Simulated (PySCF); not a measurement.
PySCF 2.14.0, PBE0/def2-svp: Ta(Me)(SH)4 ([CH3][Ta]([SH])([SH])([SH])[SH]), 13 atoms. The geometry is a generated start, not checked to be a minimum at this level.

```
Item                                                      Result
-------------------------------  -------------------------------
task                                                      energy
method                                                      pbe0
basis                                                   def2-svp
mol.max_memory                                           7000 MB
mf.init_guess                                    minao (default)
mf.DIIS                                          CDIIS (default)
mf.diis_space                                        8 (default)
mf.conv_tol                                      1e-09 (default)
mf.grids.level                                       3 (default)
effective core potentials        those of the basis set, past Kr
basis functions (reference run)                              153
grid points (reference run)                               182304
```

```xyz
13

Ta    -0.3265     0.2311     0.1424
C      1.4680    -0.7421    -0.8829
H      1.1496    -1.5606    -1.5279
H      2.1561    -1.1460    -0.1380
H      2.0162    -0.0261    -1.4951
S      1.1742     1.5837     1.5547
H      1.8079     0.6316     2.2205
S     -1.6725    -0.8476    -1.6264
H     -2.6593     0.0297    -1.7412
S     -0.9347    -1.2435     1.9870
H     -1.4955    -2.2270     1.2981
S     -1.3806     2.3641    -0.4880
H     -1.3029     2.9528     0.6969
```

The reference run uses exact four-centre integrals. Single runs; times are not shown.

Settings tried, all else as in the reference:
- COSX exchange (sgx_fit, pjs) with fitted J, mf.with_df.grids_level_i = 1, mf.with_df.grids_level_f = 2 (default)
- COSX exchange (sgx_fit, pjs) with fitted J, mf.with_df.grids_level_i = 1, mf.with_df.grids_level_f = 4
- density fitting
- density fitting of J alone, exact K
- COSX exchange (sgx_fit, pjs) with fitted J, mf.with_df.grids_level_i = 1, mf.with_df.grids_level_f = 1
- COSX exchange (sgx_fit, pjs) with fitted J, mf.with_df.grids_level_i = 1, mf.with_df.grids_level_f = 3
- density fitting, auxbasis = autoaux
- density fitting, auxbasis = def2-universal-jfit

Question: Sort the settings: which keep to the reference within 1.0 meV/atom in energy, and which don't?

Answer: Within it: density fitting, auxbasis = autoaux; density fitting; COSX exchange (sgx_fit, pjs) with fitted J, mf.with_df.grids_level_i = 1, mf.with_df.grids_level_f = 1; COSX exchange (sgx_fit, pjs) with fitted J, mf.with_df.grids_level_i = 1, mf.with_df.grids_level_f = 2 (default); COSX exchange (sgx_fit, pjs) with fitted J, mf.with_df.grids_level_i = 1, mf.with_df.grids_level_f = 4; density fitting of J alone, exact K; COSX exchange (sgx_fit, pjs) with fitted J, mf.with_df.grids_level_i = 1, mf.with_df.grids_level_f = 3. Outside: density fitting, auxbasis = def2-universal-jfit.

```csv
setting,energy against the reference
"density fitting, auxbasis = autoaux",under 0.001 meV/atom
density fitting,−0.13 meV/atom
"COSX exchange (sgx_fit, pjs) with fitted J, mf.with_df.grids_level_i = 1, mf.with_df.grids_level_f = 1",−0.22 meV/atom
"COSX exchange (sgx_fit, pjs) with fitted J, mf.with_df.grids_level_i = 1, mf.with_df.grids_level_f = 2 (default)",−0.23 meV/atom
"COSX exchange (sgx_fit, pjs) with fitted J, mf.with_df.grids_level_i = 1, mf.with_df.grids_level_f = 4",−0.27 meV/atom
"density fitting of J alone, exact K",−0.27 meV/atom
"COSX exchange (sgx_fit, pjs) with fitted J, mf.with_df.grids_level_i = 1, mf.with_df.grids_level_f = 3",−0.27 meV/atom
"density fitting, auxbasis = def2-universal-jfit",+4800 meV/atom
```

Total energies are compared; such shifts often cancel in part in energy differences. sgx_fit (COSX, pjs=True) fits J as well, so its difference is the sum of the grid's shift in exchange and the fit's in Coulomb. def2-universal-jfit is made for Coulomb alone and misses functions that exchange needs. No test of the SCF solution's stability was run. Also tried and not ranked: density fitting, auxbasis = def2-universal-jkfit (same energy as a listed run). The tolerance is a choice made for this comparison.
